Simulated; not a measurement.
**Step by step: surface energy of the WC(0001) slab, the mean of its two faces, with the listed reservoirs for the atoms in excess**

Consider the surface energy of the WC(0001) slab, the mean of its two faces, with the listed reservoirs for the atoms in excess. Reaction: W (bcc) + 5 WC (P-6m2) → cell A.

A: a slab of WC (P-6m2) cut along (0001), 11 atoms, hexagonal cell of 2.92 Å (7.4 Å²), symmetry P-6m2, 14.1 Å thick under 16 Å of vacuum, in-plane vectors held at the crystal's; planes from bottom to top: W | C | W | C | W | C | W | C | W | C | W; all atoms within 0.5 Å of the crystal's sites, so no reconstruction; spin state with PBE: run without spin.

Method: PAW, neutral cells at 0 K with nuclei at rest, on structures from PBE. The program runs with its default PAW set. Other levels take these structures. The lattices are those relaxed with PBE, so at other levels the solids can be strained, which adds to the spread. A dispersion term (D3(BJ), or D4 for r2SCAN) was computed beside these levels and is taken off wherever the name lacks it. Spin-orbit coupling is left out.

Total energies of the cells in eV, at zero smearing width. They compare only within one column; the weights balance every element.

```csv
cell,atoms,weight,r2SCAN,LDA
A: WC(0001) slab,11,+1,-63640.57448,-61992.78593
W (bcc),1,−1,-10397.29610,-10129.81335
WC (P-6m2),2,−5,-10649.32294,-10373.30312
```

r2SCAN: (-63640.57448) − (-10397.29610) − 5 × (-10649.32294) = 3.3363 eV; dividing by 2 × 7.394 Å² and converting at 16.022 J/m² per eV/Å² gives 3.61 J/m².

LDA: (-61992.78593) − (-10129.81335) − 5 × (-10373.30312) = 3.5430 eV; dividing by 2 × 7.394 Å² and converting at 16.022 J/m² per eV/Å² gives 3.84 J/m².
